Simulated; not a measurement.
Checking a run of the unnamed code on the (100) slab of CdSe (cut from a parent of space group no. 186; 16 atoms in the cell). The aim is a self-consistent single point with DFT, PBE, plane waves, PAW files.

Cell that was meant: a = 4.4286 Å, b = 14.4981 Å, c = 16.2976 Å, α = 90.00°, β = 90.00°, γ = 90.00°.

Part of the input:

Unnamed-code input:
```yaml
    - { symbol: Se, position: [0.750000, 0.063290, 0.693206] }
basis:
  ecutwfc: 420.0 eV
  ecutrho_ratio: 1
kpoints:
  mp_grid: { grid: [5, 2, 1] }
hamiltonian:
```

The program printed (abridged):

```
   [... lines left out ...]
Bands: 173, of which v1, the nominal top of the filled ones, is band 144 counted from 1 (143 counted from 0)
Symmetry: 4 space group operations
Space group: Pmn21 (ITA 31), of the structure as read, at distance tolerance 1.0e-4 Å
k-points: 6 of 10
Initial density: superposition of atomic densities (neutral atoms: chi_scale 0, normalization atom)
Initial wavefunctions: pseudopotential atomic-orbital guess
Eigensolver: davidson
Functional: x = pbe(κ = 0.804, μ = 0.2195149727645171), c = pbe(β = 0.06672455060314922)
SCF iter   1: F=—  HF=-109829.481755 eV  |F-HF|=—  |Δ(HF+E_count)|=         —  Δρ=2.24e-2  dr2=1.72e1  ethr=3.10e-3  ⟨swp⟩=6.3  Hψ=3781  notcnv=0  defer=48
all-band conjugate gradients solve this SCF's bands
preconditioner: auto → Resta (q_TF=auto, 2.200 Å⁻¹)
   [... lines left out ...]
SCF iter   9: F=—  HF=-109824.553463 eV  |F-HF|=—  |Δ(HF+E_count)|=   3.90e-5  Δρ=2.92e-5  dr2=3.84e-6  ethr=6.42e-9  ⟨swp⟩=2.0  Hψ=1799  notcnv=0  defer=110
SCF iter  10: F=—  HF=-109824.553480 eV  |F-HF|=—  |Δ(HF+E_count)|=   1.66e-5  Δρ=8.63e-6  dr2=1.06e-6  ethr=1.33e-9  ⟨swp⟩=2.0  Hψ=1802  notcnv=0  defer=110
SCF iter  11: F=-109824.553481 eV  HF=-109824.553481 eV  |F-HF|=8.68e-8  |Δ(HF+E_count)|=   7.33e-7  Δρ=2.67e-6  dr2=6.10e-8  ethr=3.47e-11  ⟨swp⟩=14.7  Hψ=7073  notcnv=0
SCF 1 converged in 11 iterations: F = -109824.553481 eV  dr2 = 6.10e-8
Free energy (F): -109824.553481 eV
Internal energy: -109824.532674 eV  (E = F + TS)
E sigma→0 (E₀):  -109824.543078 eV
Entropy (-TS):   -0.020806 eV (-1.300 meV/atom)
Fermi energy:    0.714777 eV
--- Forces (eV/Å), atoms counted from 1 ---
  atom   1  Cd    -0.00000000    -0.16427306     0.96546351
  atom   2  Cd    -0.00000000    -0.27866499    -0.47989281
  atom   3  Cd     0.00000000    -0.99388633     0.96710014
  atom   4  Cd     0.00000000     0.39689116    -0.84554796
  atom   5  Cd     0.00000000    -0.27866499     0.47989281
  atom   6  Cd    -0.00000000    -0.16427306    -0.96546351
  atom   7  Cd    -0.00000000     0.39689116     0.84554796
   [... lines left out ...]
  P = ⅓ Tr σ = 13.4621 GPa (134.621 kbar)
  The stress holds the Pulay correction, which leaves out the density cutoff's part. Without it, at fixed plane waves, as pw.x and ABINIT print it …
   [... lines left out ...]
```

Is this run sound? If not, what is wrong?

The run is not sound. The fault is a density cutoff or grid that is too coarse. The density and potential grid has to resolve products of orbitals and any augmentation charge. To fix it, restore the density cutoff. The run converged in 11 iterations without an error; against the sound input the free energy goes down by 1.86 eV/atom, the largest force goes from 1.325 to 1.387 eV/Å and the gap on the mesh goes from 0.602 to 0.573 eV. The full log also holds (shortened here): “WARN basis.ecutrho_ratio = 1 (ecutrho = 420 eV) is below the records' recommended cutoff”.

The sound input it was made from differs as follows (other fixes are possible):
```diff
-  ecutrho_ratio: 1
```

With that input, the run converged in 11 iterations: free energy E − TS (on the zero of these files) -109794.8615 eV; gap on the k-point mesh 0.60 eV; pressure averaged over the cell with its vacuum -0.88 GPa; largest force (vector length) 1.325 eV/Å (DFT, PBE, plane waves, PAW files).

On the sound input: the starting cell was generated: these elements placed on a structure prototype, without a prior relaxation; it need not be a known phase or ordering of this composition. The slab is cut from that crystal, and its faces are unrelaxed. Its lattice was rescaled in the plane by a random factor within 2.5 % of one. Spin polarisation is off, though cut faces can carry moments; a gap of a slab can lie between surface states. Forces in this geometry exceed 1 eV/Å.
